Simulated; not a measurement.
cubic perovskite BaTiO3, (001) cell, strained to BaTiO3 -1.0% (BaTiO3 held in this type, which need not be the stable form; untilted and non-polar, as the cell's symmetry holds it, where a distortion can lie lower; held in plane at the lattice of BaTiO3 strained by -1 %): strain -1.00 and -1.00 % in plane, +0.75 % along the normal after relaxing.

```xyz
5
Lattice="3.9791 0.0000 0.0000 0.0000 3.9791 0.0000 0.0000 0.0000 4.0496" Properties=species:S:1:pos:R:3 pbc="T T T"
Ba     0.0000     0.0000     0.0000
O      1.9895     1.9895     0.0000
Ti     1.9895     1.9895     2.0248
O      1.9895     0.0000     2.0248
O      0.0000     1.9895     2.0248
```

Levels used, each named beside its values: PBE (plane waves to 420 eV, PAW); r2SCAN (plane waves to 500 eV, PAW); PBE with spin-orbit coupling (plane waves to 420 eV, PAW); HSE06 (plane waves to 420 eV, PAW); HSE06 with spin-orbit coupling (plane waves to 420 eV, PAW). Geometries and values that name no level are of the first. Values not marked SOC have no spin–orbit coupling; the runs are not spin-polarised; PBE gaps are too small against experiment. Its k-point mesh 8×8×8, Fermi–Dirac width 0.01 eV. HSE06 ran on meshes of its own (5×5×5, 4×4×4); its edges and gaps are taken over the mesh and over extra points off it, mostly where PBE has its edges.

All levels ran on one geometry.

```csv
level,mesh,gap (eV),valence edge over the mean potential (eV),conduction edge (eV)
PBE,8×8×8,1.77,4.70,6.47
r2SCAN,8×8×8,2.12,4.39,6.51
HSE06,5×5×5,3.17,3.67,6.84
PBE+SOC,8×8×8,1.76,4.70,6.46
HSE06+SOC,4×4×4,3.14,3.68,6.82
```
